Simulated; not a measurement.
```xyz
12
Lattice="4.0642 0.0000 0.0000 0.0000 5.7418 0.0000 0.0000 0.0000 12.2324" Properties=species:S:1:pos:R:3 pbc="T T T"
Ge     0.0000    -0.0641     0.0309
Ge     2.0321     1.3722    -0.0220
Ge     2.0321     2.8068     2.0119
Ge     0.0000     4.2430     2.0648
Ga     0.0000    -0.0027     4.0500
As     2.0321     1.4511     4.1012
Ga     2.0321     2.9297     6.1161
As     0.0000     4.3619     6.1289
Ga     0.0000     0.0588     8.1590
As     2.0321     1.4910     8.1462
Ga     2.0321     2.8682    10.2252
As     0.0000     4.3220    10.1740
```

Computed with PBE (plane waves to 420 eV, PAW). Spin–orbit coupling is left out; PBE gaps are too small against experiment. Its k-point mesh 8×6×3, Fermi–Dirac width 0.01 eV.

Task: This cell holds two materials in layers. Name them, and give its gap.

Result: A (110) superlattice of 2 layers of Ge and 4 of GaAs (Ge in the diamond type, GaAs in the zinc blende type), in-plane lattice that of GaAs; the cell holds Ge4Ga4As4; the substrate's cell, relaxed on its own mesh, departs from cubic by 0.1 %.
```
Quantity                                                                                         Value
---------------------------------------------------------------------  -------------------------------
strain of bulk Ge held on this lattice, in plane and along the normal  -0.24 and -0.34 %, then +0.22 %
PBE gap of the superlattice over the mesh and listed points off it                       under 0.05 eV
```
